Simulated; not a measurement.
Faces of rock-salt PbTe in 1x1 cells, as slabs relaxed from ideal cuts; for each face the lowest of the symmetric, stoichiometric cuts and spin starts that were computed. The slabs keep the symmetry of their cuts; real faces may buckle, or reconstruct in larger cells. No spin-orbit coupling, no Hubbard U.

Method: PBE (plane waves to 420 eV, PAW).

```
face   cell area (Å²)  outermost plane spacing of the ideal cut (Å)  γ unrelaxed (J/m²)  γ relaxed (J/m²)
-----  --------------  --------------------------------------------  ------------------  ----------------
(100)           21.59                                          3.29                0.22        (withheld)
(110)           30.53                                          2.32                0.41              0.24
(221)           64.77                                          1.10                0.57        (withheld)
```

### Question
What belongs in the gaps?

### Answer

- (100), γ relaxed (J/m²): 0.17
- (221), γ relaxed (J/m²): 0.31
